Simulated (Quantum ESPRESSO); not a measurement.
# A short convergence ladder for O2 (C2/m, 2 atoms in the cell)

```yaml
crystal:
  lattice:
    - [2.86566, -1.67073, 0.00000]
    - [2.86566, 1.67073, 0.00000]
    - [-2.40646, 0.00000, 3.66528]
  atoms:
    - { symbol: O, position: [0.03118, 0.03118, 0.16921] }
    - { symbol: O, position: [0.97455, 0.97455, 0.84443] }
```

Base method: PBE, GBRV 1.5 ultrasoft (PBE) pseudopotentials (plane waves; Quantum ESPRESSO).

All runs are without spin polarisation, though the O2 molecule has a triplet ground state. The ladder therefore shows how a non-magnetic state with partly filled π* levels responds to smearing, not the magnetic ground state.

Base settings: ecutwfc = 40 Ry; ecutrho = 200 Ry; occupations = fixed; potentials = {O: o_pbe_v1.2.uspp.F.UPF}; K_POINTS = automatic 8 8 6 0 0 0; nbnd = 10; conv_thr = 1e-10 Ry.

**The width of Fermi-Dirac smearing**

In this ladder: occupations = smearing; nbnd = default; smearing = fermi-dirac.

The mesh stays at the base's, so the ladder's end is converged at best in this setting alone.

Narrow widths need finer meshes than wide ones, so the last steps can hold mesh noise.

Only quantities that move along the ladder and can be compared are tabulated; pressure and forces are left out.

| degauss | free energy less the last step's (meV/atom) | energy extrapolated to zero width less the last step's (meV/atom) |
|---|---|---|
| 0.073499 Ry | -1236.95 | -524.39 |
| 0.036749 Ry | -545.91 | -211.02 |
| 0.0147 Ry | -155.96 | -38.88 |
| 0.0073499 Ry | -48.38 | -5.71 |
| 0.00147 Ry | 0.00 | 0.00 |

Widest degauss that holds the energy extrapolated to zero width within 2 meV/atom: not settled: the last two steps still differ by 5.7 meV/atom, over half the tolerance, so the ladder does not show it.

Widest degauss that holds the free energy within 5 meV/atom: not settled: the last two steps still differ by 48 meV/atom, over half the tolerance, so the ladder does not show it.

On the base run: the starting cell comes from a database of computed structures (which also holds hypothetical and non-ambient phases and stackings), without a prior relaxation at this level. Its lattice was rescaled by up to half a per cent. One atom was moved a little off its site on purpose. In the base run, forces exceed 1 eV/Å and pull the two atoms of the stretched molecule together. The pressure of about -7 GPa comes largely from this bond, so it does not show by itself that the cell's volume is wrong.
